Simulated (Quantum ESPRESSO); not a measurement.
Output of a Quantum ESPRESSO run (abridged):

```
     file Al.pbe-n-kjpaw_psl.1.0.0.UPF: wavefunction(s)  3S 3P renormalized
     Message from routine setup:
     using ibrav=0 with symmetry is DISCOURAGED, use correct ibrav instead
     G-vector sticks info
     --------------------
     sticks:   dense  smooth     PW     G-vecs:    dense   smooth      PW
     Sum        1217     609    185                31967    11363    1935

     bravais-lattice index     =            0
     lattice parameter (alat)  =       5.6531  a.u.
     unit-cell volume          =     180.6598 (a.u.)^3
     number of atoms/cell      =            2
     number of atomic types    =            2
     number of electrons       =        19.00
     number of Kohn-Sham states=           14
     kinetic-energy cutoff     =      60.0000  Ry
     charge density cutoff     =     480.0000  Ry
     scf convergence threshold =      1.0E-10
     mixing beta               =       0.7000
     number of iterations used =            8  plain     mixing
     Exchange-correlation= PBE
                           (   1   4   3   4   0   0   0)

     crystal axes: (cart. coord. in units of alat)
               a(1) = (   1.000000   0.000000   0.000000 )
               a(2) = (   0.000000   1.000000   0.000000 )
               a(3) = (   0.000000   0.000000   1.000000 )

     reciprocal axes: (cart. coord. in units 2 pi/alat)
               b(1) = (  1.000000  0.000000  0.000000 )
               b(2) = (  0.000000  1.000000  0.000000 )
               b(3) = (  0.000000  0.000000  1.000000 )

     ./Al.pbe-n-kjpaw_psl.1.0.0.UPF
     Pseudo is Projector augmented-wave + core cor, Zval =  3.0
     Shape of augmentation charge: PSQ
     Using radial grid of 1135 points,  6 beta functions with:
     Q(r) pseudized with 0 coefficients

     ./Ru_ONCV_PBE-1.0.oncvpsp.upf
     Pseudo is Norm-conserving, Zval = 16.0
     Using radial grid of 1458 points,  6 beta functions with:

     atomic species   valence    mass     pseudopotential
     Al                3.00    26.98150     Al( 1.00)
     Ru               16.00   101.07000     Ru( 1.00)

     48 Sym. Ops., with inversion, found

   Cartesian axes

     site n.     atom                  positions (alat units)
         1        Al     tau(   1) = (   0.5000000   0.5000000   0.5000000  )
         2        Ru     tau(   2) = (   0.0000000   0.0000000   0.0000000  )

     number of k points=    35  Gaussian smearing, width (Ry)=  0.0200
                       cart. coord. in units 2pi/alat
        k(    1) = (   0.0000000   0.0000000   0.0000000), wk =   0.0027435
        k(    2) = (   0.0000000   0.0000000   0.1111111), wk =   0.0164609
        k(    3) = (   0.0000000   0.0000000   0.2222222), wk =   0.0164609
   [... 32 lines left out ...]

     Dense  grid:    31967 G-vectors     FFT dimensions: (  40,  40,  40)

     Smooth grid:    11363 G-vectors     FFT dimensions: (  27,  27,  27)

     Initial potential from superposition of free atoms

     starting charge      18.9972, renormalised to      19.0000

     Self-consistent Calculation

     iteration #  1     ecut=    60.00 Ry     beta= 0.70
     Davidson diagonalization with overlap
     ethr =  1.00E-02,  avg # of iterations =  4.1

     Threshold (ethr) on eigenvalues was too large:
     Diagonalizing with lowered threshold

     Davidson diagonalization with overlap
     ethr =  2.96E-04,  avg # of iterations =  2.1

     total energy              =    -228.12548776 Ry
     estimated scf accuracy    <       0.05389087 Ry

     iteration #  2     ecut=    60.00 Ry     beta= 0.70
     Davidson diagonalization with overlap
     ethr =  2.84E-04,  avg # of iterations =  2.1

     total energy              =    -228.12752958 Ry
     estimated scf accuracy    <       0.07449514 Ry

     iteration #  3     ecut=    60.00 Ry     beta= 0.70
     Davidson diagonalization with overlap
     ethr =  2.84E-04,  avg # of iterations =  2.0

     total energy              =    -228.14333049 Ry
     estimated scf accuracy    <       0.00176070 Ry

   [... 4 blocks of this kind left out ...]

     iteration #  8     ecut=    60.00 Ry     beta= 0.70
     Davidson diagonalization with overlap
     ethr =  3.51E-12,  avg # of iterations =  2.2

     total energy              =    -228.14361543 Ry
     estimated scf accuracy    <          3.0E-09 Ry

     iteration #  9     ecut=    60.00 Ry     beta= 0.70
     Davidson diagonalization with overlap
     ethr =  3.51E-12,  avg # of iterations =  2.0

     End of self-consistent calculation

          k = 0.0000 0.0000 0.0000 (  1365 PWs)   bands (ev):

   -55.5742 -25.5016 -25.5016 -25.5016   6.6363  12.7253  12.7253  16.4530
    16.4530  16.4530  22.4214  22.4214  22.4214  27.2643

          k = 0.0000 0.0000 0.1111 (  1390 PWs)   bands (ev):

   -55.5724 -25.5262 -25.4995 -25.4995   6.8719  12.8008  12.8077  16.1742
    16.1742  16.4816  21.3806  22.8803  22.8803  26.7762

   [... 33 blocks of this kind left out ...]

     the Fermi energy is    16.2479 ev

!    total energy              =    -228.14361543 Ry
     estimated scf accuracy    <          6.7E-12 Ry
     smearing contrib. (-TS)   =      -0.00463967 Ry
     internal energy E=F+TS    =    -228.13897576 Ry

     The total energy is F=E-TS. E is the sum of the following terms:
     one-electron contribution =     -68.38538951 Ry
     hartree contribution      =      44.18282320 Ry
     xc contribution           =     -22.62590262 Ry
     ewald contribution        =    -146.62198941 Ry
     one-center paw contrib.   =     -34.68851743 Ry

     convergence has been achieved in   9 iterations

     Forces acting on atoms (cartesian axes, Ry/au):

     atom    1 type  1   force =     0.00000000    0.00000000    0.00000000
     atom    2 type  2   force =     0.00000000    0.00000000    0.00000000

     Total force =     0.000000     Total SCF correction =     0.000000

          total   stress  (Ry/bohr**3)                   (kbar)     P=       24.66
   0.00016764   0.00000000   0.00000000           24.66        0.00        0.00
   0.00000000   0.00016764   0.00000000            0.00       24.66        0.00
   0.00000000   0.00000000   0.00016764            0.00        0.00       24.66

   JOB DONE.
```

Q: Reconstruct the input of this run.

A: Other spellings and defaults could give the same log, and not every line can be read from it. The input that was run (DFT, PBE, plane waves, SSSP 1.1.2 efficiency (PBE) pseudopotentials):

```fortran
&control
 calculation = 'scf'
 prefix = 'scf'
 outdir = './out'
 pseudo_dir = './'
 tprnfor = .true.
 tstress = .true.
/
&system
 ibrav = 0
 nat = 2
 ntyp = 2
 ecutwfc = 60
 ecutrho = 480
 occupations = 'smearing'
 smearing = 'gauss'
 degauss = 0.019992
/
&electrons
 conv_thr = 1e-10
/
ATOMIC_SPECIES
Al    26.9815  Al.pbe-n-kjpaw_psl.1.0.0.UPF
Ru   101.0700  Ru_ONCV_PBE-1.0.oncvpsp.upf
ATOMIC_POSITIONS crystal
Al    0.5000000000    0.5000000000    0.5000000000
Ru    0.0000000000    0.0000000000    0.0000000000
K_POINTS automatic
9 9 9  0 0 0
CELL_PARAMETERS angstrom
   2.9914950000     0.0000000000     0.0000000000
   0.0000000000     2.9914950000     0.0000000000
   0.0000000000     0.0000000000     2.9914950000
```

The starting cell has typed, rounded lattice constants, without a prior relaxation at this level. Its lattice was rescaled by a random factor within 2.5 % of one. Spin polarisation is off.
